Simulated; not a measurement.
Ge, response to strain

The reference is Ge in the diamond structure (space group Fd-3m, No. 227).

```
CELL_PARAMETERS angstrom
      0.00000     2.88061     2.88061
      2.88061     0.00000     2.88061
      2.88061     2.88061     0.00000
ATOMIC_POSITIONS crystal
  Ge 0.00000 0.00000 0.00000
  Ge 0.25000 0.25000 0.25000
```

Cartesian axes are those of the cell as printed.

Strains are applied to the cell and any free atomic positions relax; under biaxial strain the out-of-plane vector relaxes too.

Computed with PBE (PAW, no spin-orbit coupling).

**Question.** Only one of these has a band gap. Which?
A) biaxial strain −2.41 %, plane normal [001], relaxed out of plane
B) uniaxial strain ε_xx = +1.66 %
C) uniaxial strain ε_zz = +0.66 %
D) uniaxial strain ε_xx = +1.08 %
E) isotropic strain −4.93 %

**Answer.** E, isotropic strain −4.93 %. Computed: uniaxial strain ε_xx = +1.08 %: zero; biaxial strain −2.41 %, plane normal [001], relaxed out of plane: zero; uniaxial strain ε_zz = +0.66 %: zero; isotropic strain −4.93 %: 0.41 eV; uniaxial strain ε_xx = +1.66 %: zero

A case with no gap was solved on a k-mesh chosen for an insulator, which is coarse for it. Stability against distortions was not tested. The zero or small gap of Ge can change with the level of theory.
